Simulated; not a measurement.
# How well does each level of theory give the bulk modulus of white tin (β-Sn)?

Reference value: 57.0 GPa (measured, temperature not stated, no zero-point or thermal correction; as tabulated in Chen et al. (2023), arXiv:2209.05059).

| level (code) | value (GPa) | cell (Å³/atom) | difference (%) |
|---|---|---|---|
| LDA | 60.0 | 26.17 | +5.3 |
| BLYP | 35.2 | 31.19 | -38 |
| PBE | 47.6 | 28.41 | -16.5 |
| PBEsol | 56.2 | 26.88 | -1.4 |
| RPBE | 43.1 | 29.28 | -24 |
| PBE-D4 | 54.5 | 27.17 | -4.4 |
| PBEsol-D3(BJ) | 63.0 | 25.76 | +10.5 |
| r²SCAN+SOC | 53.9 | 27.58 | -5.4 |
| r²SCAN-D4 | 56.4 | 27.22 | -1.1 |

The reference's temperature isn't stated, so close values are not ranked against it. Off by more than 20 % (a bound picked here): BLYP (-38 %), RPBE (-24 %).

The reference has no zero-point or thermal correction, while the calculations are for a static lattice, so the differences are not the levels' errors alone. A static lattice is as a rule stiffer than a warm one, by over a tenth in soft solids.  BLYP keeps the β-Sn structure but gives the largest cell in the table, and with it the lowest bulk modulus. Each level is taken at its own relaxed cell. Cutoffs differ between the levels. The program's density-functional and Hartree–Fock values are scalar-relativistic unless marked +SOC, with PAW data made under PBE.

Differences are worked out from the printed values.

The program is a quantum-chemistry and plane-wave code.
